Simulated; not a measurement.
Band offset of CdS/CdSe (10-10) on CdS by the potential line-up, from a (10-10) superlattice of 6 layers of CdS and 4 of CdSe (both in the wurtzite type), in-plane lattice that of CdS; the cell holds Cd20S12Se8. Offsets are the edge of CdSe less that of CdS.

Calculation: PBE (plane waves to 420 eV, PAW). Scalar-relativistic, without spin–orbit coupling; PBE gaps are too small against experiment. Its k-point mesh 6×4×1, Fermi–Dirac width 0.01 eV.

| quantity (eV) | CdS | CdSe |
|---|---|---|
| valence edge over the bulk's mean potential (PBE) | 0.896 | 0.765 |
| conduction edge over the same (PBE) | 2.008 | 1.264 |

In the superlattice the mean electrostatic potential energy in CdSe lies +0.663 eV against that in CdS (PBE).

Question: Work out the offsets.

Answer: Valence: 0.765 − (0.896) + (+0.663) = +0.532 eV. Conduction: 1.264 − (2.008) + (+0.663) = -0.081 eV.
